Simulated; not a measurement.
Formation energy of the bound charge states of F interstitial in rock-salt MgO (start: void with 4Mg4O nearest; 64-site cell, 2×2×2 shifted sampling) against the Fermi level, Mg-rich (Δμ(F) = -5.28 eV, bounded by rutile-type MgF2; only phases computed here count, gases as isolated molecules at 0 K). The numbers are results of PBE, PAW (plane waves to 420 eV), not measurements.

Details: 64-site cell; 2×2×2 shifted k-points; host gap 4.46 eV; charged states image-corrected; finite-size errors of tenths of an eV; flagged in the runs: a doubtful potential alignment, a strain field that reaches the edge of the cell.

```json
[
 {"E_F − E_VBM (eV)": "0.00", "q = +1": "7.24", "q = 0": "7.42", "q = −1": "8.81"},
 {"E_F − E_VBM (eV)": "0.56", "q = +1": "7.80", "q = 0": "7.42", "q = −1": "8.25"},
 {"E_F − E_VBM (eV)": "1.12", "q = +1": "8.35", "q = 0": "7.42", "q = −1": "7.69"},
 {"E_F − E_VBM (eV)": "1.67", "q = +1": "8.91", "q = 0": "7.42", "q = −1": "7.14"},
 {"E_F − E_VBM (eV)": "2.23", "q = +1": "9.47", "q = 0": "7.42", "q = −1": "6.58"},
 {"E_F − E_VBM (eV)": "2.79", "q = +1": "10.03", "q = 0": "7.42", "q = −1": "6.02"},
 {"E_F − E_VBM (eV)": "3.35", "q = +1": "10.58", "q = 0": "7.42", "q = −1": "5.46"},
 {"E_F − E_VBM (eV)": "3.90", "q = +1": "11.14", "q = 0": "7.42", "q = −1": "4.90"},
 {"E_F − E_VBM (eV)": "4.46", "q = +1": "11.70", "q = 0": "7.42", "q = −1": "4.35"}
]
```

Crossings of the lowest lines: (+1/0) at 0.18 eV; (0/−1) at 1.39 eV.
